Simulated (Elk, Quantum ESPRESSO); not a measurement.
## One structure in several programs: Nd2AlNi2 (Immm, 5 atoms in the cell)

Self-consistent single point.

```xyz
5
Lattice="2.1258 2.7295 4.2982 -2.1258 2.7295 4.2982 -2.1258 -2.7295 4.2982" Properties=species:S:1:pos:R:3 pbc="T T T"
Nd     0.0000    -2.7295     1.7291
Nd    -2.1258     0.0000     2.5691
Al     0.0000     0.0000     0.0000
Ni     0.0000    -1.3167     4.2982
Ni    -2.1258    -1.4128     0.0000
```
Moments meant for the start (each program seeds them in its own way; μB, in the order of the atoms Nd Nd Al Ni Ni): 3.0 3.0 0.0 0.0 0.0.

All programs got the same cell, k-point mesh and kind of occupations, and the same starting moments (in Quantum ESPRESSO's words: occupations = smearing; smearing = gauss; degauss = 0.0036749 Ry; nspin = 2; K_POINTS = automatic 5 5 5 0 0 0); potentials, basis and cutoffs are each program's usual ones.

| code | model | size of the net moment (μB/atom) | cutoff |
|---|---|---|---|
| Quantum ESPRESSO | PBEsol, SSSP 1.1.2 efficiency (PBE) pseudopotentials | 1.43 | 50 Ry |
| Elk | PBEsol, all-electron FP-LAPW, Elk's shipped species files, APW+lo basis with extra local orbitals | 1.42 | rgkmax 7.5 |

The spread over the programs that give each value: size of the net moment within 0.01 μB/atom.

The starting cell comes from a database of computed structures (which also holds hypothetical and non-ambient phases and stackings), without a prior relaxation at this level. On Quantum ESPRESSO's run: Spin-orbit coupling is off. The magnetic order is the one reached from the typed start; others were not searched systematically. With U or open f shells several self-consistent states can exist. The f electrons are in the valence without U or exact exchange, which can misplace them near the Fermi level. Spin-orbit terms, which matter for f shells, are left out. With a pressure of about -4 GPa the cell is away from its equilibrium volume at this level.

Task: Why do the programs differ, and what cannot be compared?

Result: Differences of this kind can come from the potentials, where these differ, and from what each basis and cutoff leave unconverged. The zero of total energies and Fermi levels follows the potentials and each program's conventions, so they are not compared here. Elk treats all electrons, but the usual bases taken here (sphere radii, linearisation, local orbitals, empty states) were not tested for convergence, so the values are no reference for the others. Site moments depend on each program's spheres or projections; the total moment of the cell does not.

Left out of this page: unnamed code (with a known weakness of the program); FLEUR (stopped by limits of time or memory).
